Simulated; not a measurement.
# Parameter sweep on WSi₂ (P1, 3 atoms in the cell)

```yaml
crystal:
  lattice:
    - [-1.60500, 1.60500, 3.91500]
    - [1.60500, -1.60500, 3.91500]
    - [1.60500, 1.60500, -3.91500]
  atoms:
    - { symbol: Si, position: [0.66829, 0.68369, 0.03630] }
    - { symbol: Si, position: [0.32939, 0.30651, 0.94111] }
    - { symbol: W, position: [0.00232, 0.00981, 0.02260] }
```

Base run A: PBE, self-consistent single point.

Its settings: basis.ecutwfc = 420 eV; kpoints.mp_grid.grid = 8 8 10; hamiltonian.xc = pbe; hamiltonian.pseudopotentials = {kind: paw} (the program's default PAW files); scf.occupations.method = methfessel_paxton; scf.occupations.width = 0.1 eV.

The starting cell has typed, rounded lattice constants, without a prior relaxation at this level. Its atoms were displaced at random from the sites of space group no. 139. Spin polarisation is off. The base run's pressure of about 10 GPa belongs to the cell with displaced atoms, and doesn't by itself show how far the volume is from that of the undisplaced crystal at equilibrium. In the base run, forces exceed 1 eV/Å. The program's pressure includes its estimate of the finite-basis (Pulay) stress.

ΔF is the free energy per atom less that of run A. 

Run A gave: pressure (GPa) 9.69; largest force (eV/Å) 3.247; iterations 5.

Runs:
- B: scf.mixing.preconditioner: default (the program chose Kerker) → none
- C: scf.mixing.preconditioner: default (the program chose Kerker) → kerker
- D: scf.mixing.preconditioner: default (the program chose Kerker) → kerker_dos
- E: scf.mixing.preconditioner: default (the program chose Kerker) → resta; scf.mixing.eps_inf: default → 10
- F: scf.mixing.preconditioner: default (the program chose Kerker) → ldos
- G: scf.mixing.preconditioner: default (the program chose Kerker) → local_kerker
- H: scf.mixing.preconditioner: default (the program chose Kerker) → kerker; scf.mixing.q_tf: default → 0.2
- I: scf.mixing.preconditioner: default (the program chose Kerker) → kerker; scf.mixing.q_tf: default → 0.5
- J: scf.mixing.preconditioner: default (the program chose Kerker) → kerker; scf.mixing.q_tf: default → 1.5

Question: Which runs reach the base run's state, and which is quickest in iterations?

Answer: Runs B, C, D, E, F, G, H, I, J gave the same state as A (within 1 meV/atom). The quickest are A, C, E and G, level at 5 iterations.

```csv
run,ΔF (meV/atom),pressure (GPa),largest force (eV/Å),iterations
A,0.00,9.69,3.247,5
B,0.00,9.69,3.247,7
C,0.00,9.69,3.247,5
D,0.00,9.69,3.247,6
E,0.00,9.69,3.247,5
F,0.00,9.69,3.247,6
G,0.00,9.69,3.247,5
H,0.00,9.69,3.247,7
I,0.00,9.69,3.247,6
J,0.00,9.69,3.247,6
```

Keys are those of the program.
